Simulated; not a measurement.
For ReB2 (P6₃/mmc, No. 194), PBE-D4 (PAW) gives:

```
Quantity                         Result
------------------------------  -------
equilibrium lattice constant a  2.888 Å
c axis length                   7.458 Å
```

What does r²SCAN (PAW) give for the same quantities?


- lattice constant a: 2.902 Å (increases by 0.5 %)
- lattice parameter c: 7.463 Å (increases by 0.1 %)

Changes are worked out from the printed values.

Unless a cell is named, each level is at its own relaxed cell (PBE-D4 8.98, r²SCAN 9.07 Å³/atom).

Levels without +SOC leave out spin–orbit coupling, which shifts energies and cells of such heavy elements.

The program's density-functional and Hartree–Fock values are scalar-relativistic unless marked +SOC, with PAW data made under PBE.
